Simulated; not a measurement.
Rock-salt VN (cubic form, which distorts at low temperature), treated with r²SCAN (PAW).

A relaxed, unreconstructed slab of the (110) face has 24 atoms, two equal faces of 11.886 Å² each and an energy of -39647.1526 eV. A bulk cell of 4 atoms with the same orientation and in-plane k mesh has -6608.3631 eV. Energies are extrapolated to zero smearing.

Numerical settings: plane-wave cutoff 500 eV, 12×16×1 k mesh (along the axes of the cell as run), Fermi–Dirac smearing 0.05 eV, scalar-relativistic PAW data made under PBE.

Worked out: γ = (E_slab − N E_bulk per atom)/2A = [-39647.1526 − 24 × (-6608.3631/4)]/(2 × 11.886) = 0.1273 eV/Å². With 16.022 J/m² per eV/Å² this is 2.04 J/m², or 1.51 eV per surface cell and face.

Note: symmetry holds this phase in the static calculation, where it need not be a minimum.

The program is a code for electronic structure.
